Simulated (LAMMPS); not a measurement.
Impacts with the tilt varied (azimuth 22°, or 0° at normal incidence); first case: 40 independent impacts of a 500 eV Si atom on a fresh (001) slab of Si (diamond structure) at 300 K, 0° from the normal (azimuth 0°), each followed for 5.9 ps in a slab 48 Å deep.

All values are model results, not measurements: classical MD, pair style tersoff/zbl, file SiC.tersoff.zbl (LAMMPS).

| tilt (°) | sputter yield | vacant sites below 4 Å | mean depth of stopped ions | reflected |
|---|---|---|---|---|
| 0 | 0.15 ± 0.06 atoms/ion | 10.7 ± 0.3 | 13 ± 1 Å | 1 of 40 |
| 7 | 0.4 ± 0.1 atoms/ion | 10.2 ± 0.4 | 14 ± 1 Å | 0 of 40 |
| 45 | 1.1 ± 0.1 atoms/ion | 8.6 ± 0.4 | 19 ± 2 Å | 0 of 40 |
| 65 | 1.9 ± 0.3 atoms/ion | 5.8 ± 0.5 | 12 ± 1 Å | 6 of 40 |

Caution: no electronic stopping, which lengthens ranges.

Caution: depths under zero lie above the old surface, the extra atoms can include the ion, and sites are counted after a short relaxation.

Caution: the (001) face starts bulk-cut, without dimer rows.

Caution (45° row): 2 of the 40 ions reached the held bottom of the slab and are left out of the mean depth, so the tail is cut and the true mean is larger.

Errors shown are sampling errors alone.
